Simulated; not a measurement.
Start of a relaxation of Cd(Se,Te) alloy cell Cd8Se5Te3 (zinc blende start), prepared with a machine-learned potential:

```
CELL_PARAMETERS angstrom
     -0.00369     6.36354     6.36367
      6.36555    -0.00561     6.36558
      6.36397     6.36388    -0.00403
ATOMIC_POSITIONS crystal
  Cd 0.00000 0.00142 0.00065
  Cd 0.99572 0.01840 0.49272
  Cd 0.01111 0.48700 0.01056
  Cd 0.01040 0.48617 0.48885
  Cd 0.49461 0.01808 0.99689
  Cd 0.49211 0.01840 0.49495
  Cd 0.48710 0.48742 0.01190
  Cd 0.50675 0.48195 0.50386
  Se 0.12611 0.11982 0.12464
  Se 0.12384 0.11927 0.63179
  Se 0.12067 0.63317 0.12218
  Te 0.12025 0.63011 0.62370
  Se 0.63074 0.12061 0.12684
  Se 0.62772 0.11629 0.62904
  Te 0.62486 0.63056 0.11784
  Te 0.62399 0.63025 0.62499
```

The numbers are results of PBE (plane waves to 420 eV, PAW), not measurements. No spin–orbit coupling. Its k-point mesh 4×4×4, Fermi–Dirac width 0.01 eV.

Held fixed: nothing of the cell; free forces relaxed under 0.03 eV/Å.

**Question.** What does it relax into, and how much energy is released?

**Answer.** The energy falls by 0.050 eV, and the end has space group P1.

```
CELL_PARAMETERS angstrom
      0.00173     6.35575     6.35997
      6.35587     0.00667     6.35504
      6.35851     6.35344     0.00403
ATOMIC_POSITIONS crystal
  Cd 0.99920 0.00184 0.99992
  Cd 0.99622 0.01421 0.49486
  Cd 0.00944 0.49025 0.00885
  Cd 0.00897 0.48979 0.49098
  Cd 0.49501 0.01433 0.99703
  Cd 0.49430 0.01432 0.49551
  Cd 0.48961 0.49024 0.00966
  Cd 0.50521 0.48451 0.50455
  Se 0.12523 0.12370 0.12509
  Se 0.12477 0.12338 0.62651
  Se 0.12335 0.62741 0.12427
  Te 0.12321 0.62659 0.62433
  Se 0.62587 0.12382 0.12576
  Se 0.62614 0.12122 0.62658
  Te 0.62494 0.62668 0.12249
  Te 0.62451 0.62663 0.62503
```
